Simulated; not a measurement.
## Re-slab (√7×√7) on MoTe2 (2×2), started at antiparallel, no shift (MoTe2 trigonal-prismatic (1H); with Te of the lower layer towards Re of the upper; layers strained to one cell); the local minimum reached from a spacing of 2.9 Å, and another start can end elsewhere

These are PBE+D3(BJ) (plane waves to 420 eV, PAW) values and carry that method's errors. No spin–orbit coupling; the runs are not spin-polarised; with elements this heavy it can move edges by tenths of an eV. Its k-point mesh 6×6×1, Fermi–Dirac width 0.05 eV. A dipole correction is on.

| Quantity | Result |
|---|---|
| gap between facing atomic planes | 2.53 Å |
| step of the vacuum level across the stack (top less bottom) | +1.04 eV |
| in-plane strain of Re-slab against the same thin slab relaxed alone | -3.1 % |
| interaction energy of the frozen layers | -114.6 meV/Å² |
| interaction energy without the D3 term at this geometry | -34.8 meV/Å² |
| work functions of the lower and upper faces | 4.07 and 5.11 eV |
| estimate of the barrier from a rigid shift of the sheet's edges | withheld, since binding this strong or this close can mix the sheet's bands with the metal's |
| work function of the free Re-slab face | 5.10 eV |
| electron barrier by the Schottky–Mott rule, from the layers frozen as in the stack | 1.42 eV |

```xyz
40
Lattice="7.0072 0.0000 0.0000 -3.5036 6.0684 0.0000 0.0000 0.0000 31.1950" Properties=species:S:1:pos:R:3 pbc="T T T"
Te     1.7483     1.0246     9.1683
Te     0.0000     4.0456     9.2132
Te     5.2458     1.0018     9.1683
Te     3.5168     4.0421     9.1683
Mo    -0.0196     1.9798    10.9950
Mo    -1.7793     5.0955    10.9950
Mo     3.5036     2.0228    10.9821
Mo     1.7989     5.0616    10.9950
Te     1.7577     1.0526    12.8631
Te     0.0000     4.0456    12.7195
Te     5.2168     0.9959    12.8631
Te     3.5364     4.0199    12.8631
Re     4.5070     3.1900    15.4278
Re     2.5226     4.9047    15.4563
Re    -0.5174     1.4315    15.4563
Re     0.0000     4.0456    15.3971
Re    -2.0053     5.8007    15.4563
Re     1.9911     2.3081    15.4278
Re     4.0128     0.5703    15.4278
Re     4.0070     4.6169    17.5914
Re     5.4984     0.2898    17.5914
Re    -0.9960     2.8914    17.5919
Re    -0.5016     5.4853    17.5919
Re     1.0054     1.1617    17.5914
Re     1.4976     3.7602    17.5919
Re     3.5036     2.0228    17.5773
Re     4.5046     3.1787    19.9541
Re     2.5026     4.9125    19.9573
Re    -0.5005     1.4449    19.9573
Re     0.0000     4.0456    19.9717
Re    -2.0021     5.7795    19.9573
Re     2.0021     2.3118    19.9541
Re     4.0041     0.5779    19.9541
Re     4.0041     4.6236    22.1218
Re     5.5057     0.2890    22.1218
Re    -1.0010     2.8897    22.1246
Re    -0.5005     5.4905    22.1246
Re     1.0010     1.1559    22.1218
Re     1.5015     3.7566    22.1246
Re     3.5036     2.0228    22.1142
```
